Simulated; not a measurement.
# LiCl, response to strain

Start from LiCl in the rock salt structure (space group Fm-3m, No. 225; a = 5.112 Å). Axes: x, y, z lie along the cube axes.

Strains are applied to the cell and any free atomic positions relax; under biaxial strain the out-of-plane vector relaxes too; under stress the whole cell relaxes.

Computed with r2SCAN, no SOC.

Notes on the quantities. energy relative to the base: free energy F; pressure: mean of the normal stresses, compression positive.

```tsv
case	energy relative to the base	gap character	pressure
base	0 meV/atom	direct at Γ	0.00 GPa
biaxial strain −4.57 %, plane normal [110], relaxed out of plane	+19 meV/atom	indirect, Γ → R	2.79 GPa
biaxial strain +3.88 %, plane normal [110], relaxed out of plane	+11 meV/atom	direct at Γ	-1.74 GPa
isotropic strain +5.86 %	+46 meV/atom	direct at Γ	-4.09 GPa
uniaxial strain ε_xx = −4.98 %	(withheld)	(withheld)	(withheld)
uniaxial strain ε_xx = −0.80 %	+0.2 meV/atom	direct at Γ	0.29 GPa
uniaxial strain ε_xx = +3.76 %	+3.8 meV/atom	direct at Γ	-1.10 GPa
uniaxial strain ε_xx = +4.90 %	+6.2 meV/atom	direct at Γ	-1.36 GPa
uniaxial stress, 8 GPa compression along z	+35 meV/atom	direct at Γ	–
uniaxial stress, 2 GPa tension along x	+6.5 meV/atom	direct at Γ	–
```

Q: Complete the table.

A: 
- uniaxial strain ε_xx = −4.98 %, energy relative to the base: +9.7 meV/atom
- uniaxial strain ε_xx = −4.98 %, gap character: indirect, Γ → N
- uniaxial strain ε_xx = −4.98 %, pressure: 2.21 GPa

A biaxial case was relaxed in a doubled cell and then solved in the primitive one. Stability under load was not tested beyond the relaxation. k-point labels follow each cell's own Brillouin zone.
